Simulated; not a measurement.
# How the smallest direct gap on the k points sampled of SnSeS (P3m1, No. 156, 3 atoms in the cell; start mp-1218912) moves with the method

No measured value is used here.

```json
[
 {"level (code)": "LDA", "value (eV)": "1.09", "cell (Å³/atom)": "23.11"},
 {"level (code)": "PBEsol+SOC", "value (eV)": "1.08", "cell (Å³/atom)": "24.05"},
 {"level (code)": "r²SCAN", "value (eV)": "1.75", "cell (Å³/atom)": "26.07"},
 {"level (code)": "r²SCAN+SOC", "value (eV)": "[?]", "cell (Å³/atom)": "24.05"},
 {"level (code)": "r²SCAN+rVV10", "value (eV)": "1.77", "cell (Å³/atom)": "24.68"},
 {"level (code)": "dielectric-dependent PBEsol hybrid", "value (eV)": "[?]", "cell (Å³/atom)": "24.05"},
 {"level (code)": "HSE06", "value (eV)": "[?]", "cell (Å³/atom)": "24.05"},
 {"level (code)": "HSE06+SOC", "value (eV)": "1.96", "cell (Å³/atom)": "24.05"},
 {"level (code)": "r²SCAN0", "value (eV)": "2.95", "cell (Å³/atom)": "24.05"}
]
```

What belongs in the gaps?


- r²SCAN+SOC, value (eV): 1.59
- dielectric-dependent PBEsol hybrid, value (eV): 1.65
- HSE06, value (eV): 2.06

At these levels the smallest gap is indirect and lower: LDA 0.58, PBEsol+SOC 0.61, r²SCAN 1.28, r²SCAN+SOC 0.98, r²SCAN+rVV10 1.24, dielectric-dependent PBEsol hybrid 1.16, HSE06 1.48, HSE06+SOC 1.37, r²SCAN0 2.32 eV. Computed values are for a static lattice. Spin–orbit coupling is included only where a level's name says +SOC; with heavier elements it mostly lowers gaps and can invert bands.  The dielectric-dependent PBEsol hybrid took an exact-exchange fraction of 0.094 (1/ε∞ as computed). Values are at the PBE-D3(BJ) cell; LDA at the level's own equilibrium cell; r²SCAN at the level's own relaxed cell; r²SCAN+rVV10 at the level's own equilibrium cell. Cutoffs and k meshes differ between the levels. The program's density-functional and Hartree–Fock values are scalar-relativistic unless marked +SOC, with PAW data made under PBE.

A start named mp-… is a Materials Project structure, which need not be a measured phase.
